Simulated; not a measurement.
**ZnInGaO4 under a change: biaxial strain −1.21 %, plane normal [001], relaxed out of plane**

Consider an ordered model of ZnInGaO4 (space group R3m, No. 160), with Ga and Zn in separate layers; in the real crystal they share their sites at random.

```xyz
7
Lattice="1.6780 0.9688 8.7038 -1.6780 0.9688 8.7038 0.0000 -1.9376 8.7038" Properties=species:S:1:pos:R:3 pbc="T T T"
In     0.0000     0.0000    26.0311
Ga     0.0000     0.0000     5.5604
Zn     0.0000     0.0000    20.3982
O      0.0000     0.0000     3.5637
O      0.0000     0.0000    22.9510
O      0.0000     0.0000     7.5401
O      0.0000     0.0000    18.4015
```

Cartesian axes are those of the cell as printed.

Perturbation: compressive biaxial strain of 1.21 % in the plane normal to [001], as in epitaxy on a mismatched substrate; the out-of-plane cell vector and the atoms relax.

The values are results of DFT with PBE, PAW potentials and a 420 eV plane-wave cutoff, no spin-orbit coupling, not measurements. Settings: 11×11×11 k-points, 0.05 eV Fermi–Dirac smearing.

```json
[
 {"quantity": "volume per atom", "base": "12.13 Å³", "changed": "11.97 Å³", "shift": "-0.16 Å³"},
 {"quantity": "space group", "base": "R3m (No. 160)", "changed": "R3m (No. 160)", "shift": "–"},
 {"quantity": "shortest interatomic distance", "base": "1.938 Å", "changed": "1.914 Å", "shift": "-0.0235 Å"},
 {"quantity": "energy relative to the base (free energy F)", "base": "0 meV/atom", "changed": "+2.9 meV/atom", "shift": "+2.9 meV/atom"},
 {"quantity": "band gap", "base": "1.11 eV", "changed": "1.12 eV", "shift": "+0.01 eV"},
 {"quantity": "gap character", "base": "direct at Γ", "changed": "direct at Γ", "shift": "–"},
 {"quantity": "width of the top valence band", "base": "0.45 eV", "changed": "0.54 eV", "shift": "+0.09 eV"},
 {"quantity": "electron mass", "base": "0.17 mₑ along c, 0.19 mₑ across (at Γ)", "changed": "0.17 mₑ out of plane, 0.19 mₑ in plane (at Γ)", "shift": "–"},
 {"quantity": "valence-band top at Γ (three highest levels, from the VBM)", "base": "0.00, 0.00, -0.48 eV", "changed": "0.00, 0.00, -0.52 eV", "shift": "–"},
 {"quantity": "out-of-plane strain", "base": "–", "changed": "+1.12 %", "shift": "–"},
 {"quantity": "ratio −ε⊥/ε∥", "base": "–", "changed": "0.93", "shift": "–"}
]
```

Final structure (turned so that z lies along the plane normal):

```yaml
crystal:
  lattice:
    - [3.31542, 0.00000, 0.00000]
    - [1.65771, 2.87124, 0.00000]
    - [1.65771, -0.95708, 8.80169]
  atoms:
    - { symbol: In, position: [0.00637, 0.99681, 0.99044] }
    - { symbol: Ga, position: [0.57410, 0.21295, 0.63885] }
    - { symbol: Zn, position: [0.43899, 0.78051, 0.34152] }
    - { symbol: O, position: [0.72617, 0.13692, 0.41075] }
    - { symbol: O, position: [0.24144, 0.87928, 0.63784] }
    - { symbol: O, position: [0.42301, 0.28850, 0.86549] }
    - { symbol: O, position: [0.58993, 0.70503, 0.11510] }
```

Effective masses come from finite differences of ±0.01 Å⁻¹. Whether these cells are dynamically stable was not tested.
